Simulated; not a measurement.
Band offset of GaAs/ZnS (110) on ZnS by the potential line-up, from a (110) superlattice of 7 layers of GaAs and 7 of ZnS (both in the zinc blende type), in-plane lattice that of ZnS; the cell holds Ga7As7Zn7S7. Offsets are the edge of ZnS less that of GaAs.

Values marked by level come from PBE (plane waves to 420 eV, PAW); HSE06 (plane waves to 420 eV, PAW); HSE06 with spin-orbit coupling (plane waves to 420 eV, PAW). Geometries and values that name no level are of the first. Values not marked SOC have no spin–orbit coupling; PBE gaps are too small against experiment. Its k-point mesh 8×6×1, Fermi–Dirac width 0.01 eV. HSE06 ran on meshes of its own (5×3×1, 5×4×5, 5×3×4, 5×3×5); its edges and gaps are taken over the mesh and over extra points off it, mostly where PBE has its edges.

| quantity (eV) | GaAs | ZnS |
|---|---|---|
| valence edge over the bulk's mean potential (HSE06) | 2.023 | 1.463 |
| conduction edge over the same (HSE06) | 2.906 | 4.689 |

In the superlattice the mean electrostatic potential energy in ZnS lies -1.399 eV against that in GaAs (PBE).

### Question
Work out the offsets and the type of alignment.

### Answer
Valence: 1.463 − (2.023) + (-1.399) = -1.96 eV. Conduction: 4.689 − (2.906) + (-1.399) = +0.38 eV. The junction is type I (straddling).
